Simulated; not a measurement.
**Short convergence ladders for a (100) slab of NaCuSe (cut from a parent of space group no. 129; 12 atoms in the cell)**

```yaml
crystal:
  lattice:
    - [4.06544, 0.00000, 0.00000]
    - [0.00000, 6.83937, 0.00000]
    - [0.00000, 0.00000, 20.09822]
  atoms:
    - { symbol: Na, position: [0.00000, 0.16253, 0.34829] }
    - { symbol: Na, position: [0.50000, 0.83747, 0.44943] }
    - { symbol: Cu, position: [0.00000, 0.50000, 0.44943] }
    - { symbol: Cu, position: [0.50000, 0.50000, 0.34829] }
    - { symbol: Se, position: [0.00000, 0.72372, 0.34829] }
    - { symbol: Se, position: [0.50000, 0.27628, 0.44943] }
    - { symbol: Na, position: [0.00000, 0.16253, 0.55057] }
    - { symbol: Na, position: [0.50000, 0.83747, 0.65171] }
    - { symbol: Cu, position: [0.00000, 0.50000, 0.65171] }
    - { symbol: Cu, position: [0.50000, 0.50000, 0.55057] }
    - { symbol: Se, position: [0.00000, 0.72372, 0.55057] }
    - { symbol: Se, position: [0.50000, 0.27628, 0.65171] }
```

Base method: PBEsol, default PAW files made with PBE (plane waves).

Base settings: basis.ecutwfc = 420 eV; kpoints.mp_grid.grid = 3 2 1; hamiltonian.xc = pbesol; hamiltonian.pseudopotentials = {kind: paw} (the program's default PAW files); scf.occupations.method = gaussian; scf.occupations.width = 0.1 eV.

The count of work is k-points × plane waves × bands × iterations; it is no time. Core times come from one kind of shared machine, to one figure; runs under 30 s give none.

**The vacuum**

The mesh stays at the base's, so the ladder's end is converged at best in this setting alone.

Only quantities that move along the ladder and can be compared are tabulated.

| vacuum between outermost atoms (Å) | free energy less the last step's (meV/atom) | largest difference of a force vector from the last step's (eV/Å) | count of work / last |
|---|---|---|---|
| 3.0 | -53.42 | 0.640 | 0.23 |
| 4.0 | -12.60 | 0.169 | 0.26 |
| 5.0 | -3.56 | 0.055 | 0.28 |
| 6.0 | -1.46 | 0.025 | 0.30 |
| 7.0 | -0.72 | 0.011 | 0.33 |
| 8.0 | -0.35 | 0.005 | 0.36 |
| 10.0 | -0.07 | 0.001 | 0.41 |
| 12.0 | -0.01 | 0.000 | 0.46 |
| 14.0 | 0.00 | 0.000 | 0.51 |
| 17.0 | -0.01 | 0.000 | 0.58 |
| 20.0 | 0.00 | 0.000 | 0.66 |
| 25.0 | 0.00 | 0.000 | 0.78 |
| 30.0 | 0.00 | 0.000 | 1.0 |

Smallest vacuum between outermost atoms (Å) that holds the forces within 0.01 eV/Å of the last step, with all finer ones: 8.0, at 0.36 of the last step's count of work; the step before is off by 0.011 eV/Å.

Smallest vacuum between outermost atoms (Å) that holds the free energy within 2 meV/atom of the last step, with all finer ones: 6.0, at 0.30 of the last step's count of work; the step before is off by 3.6 meV/atom.

**The k-point mesh**

Only quantities that move along the ladder and can be compared are tabulated.

```csv
kpoints.mp_grid.grid,free energy less the last step's (meV/atom),largest difference of a force vector from the last step's (eV/Å),count of work / last,core time / last (rough)
2 1 1,68.86,0.220,0.043,–
2 2 1,81.02,0.148,0.069,–
3 2 1,19.59,0.080,0.058,–
4 3 1,5.27,0.040,0.078,–
5 3 1,1.69,0.026,0.078,–
6 4 1,0.58,0.015,0.14,0.1
7 4 1,0.16,0.011,0.14,0.1
8 5 1,0.06,0.006,0.17,0.2
10 6 1,0.00,0.002,0.28,0.2
11 7 1,0.02,0.001,0.31,0.2
13 8 1,0.01,0.001,0.40,0.3
15 9 1,0.01,0.000,0.52,0.4
18 11 1,0.01,0.000,0.87,0.6
21 13 1,0.00,0.000,1.0,1
```

Coarsest kpoints.mp_grid.grid that holds the forces within 0.02 eV/Å of the last step, with all finer ones: 6 4 1, at 0.14 of the last step's count of work and about 0.1 of the last step's time; the step before is off by 0.026 eV/Å.

Coarsest kpoints.mp_grid.grid that holds the free energy within 1 meV/atom of the last step, with all finer ones: 6 4 1, at 0.14 of the last step's count of work and about 0.1 of the last step's time; the step before is off by 1.7 meV/atom.

**The plane-wave cutoff**

The mesh stays at the base's, so the ladder's end is converged at best in this setting alone.

Only quantities that move along the ladder and can be compared are tabulated.

```csv
basis.ecutwfc,free energy less the last step's (meV/atom),largest difference of a force vector from the last step's (eV/Å),count of work / last
210 eV,4778.16,0.452,0.15
250 eV,1038.94,0.126,0.18
295 eV,141.78,0.078,0.21
355 eV,5.14,0.007,0.25
420 eV,1.51,0.001,0.35
505 eV,0.34,0.001,0.47
630 eV,0.10,0.000,0.65
840 eV,0.00,0.000,1.0
```

Coarsest basis.ecutwfc that holds the free energy within 0.5 meV/atom of the last step, with all finer ones: 505 eV; the step before is off by 1.5 meV/atom.

Coarsest basis.ecutwfc that holds the forces within 0.005 eV/Å of the last step, with all finer ones: 420 eV, at 0.35 of the last step's count of work; the step before is off by 0.007 eV/Å.

On the base run: the starting cell comes from a database of computed structures (which also holds hypothetical and non-ambient phases and stackings), without a prior relaxation at this level. The slab is cut from that crystal, and its faces are unrelaxed. Its lattice was rescaled by up to half a per cent. Spin polarisation is off. In the base run, forces exceed 1 eV/Å. Without a gap this mesh is coarse (it stands for a supercell whose shortest in-plane vector is 12 Å).

Left out of this page: 1 run of the series outside the window shown, repeating another row's setting, or not comparable.

Keys are those of the program.
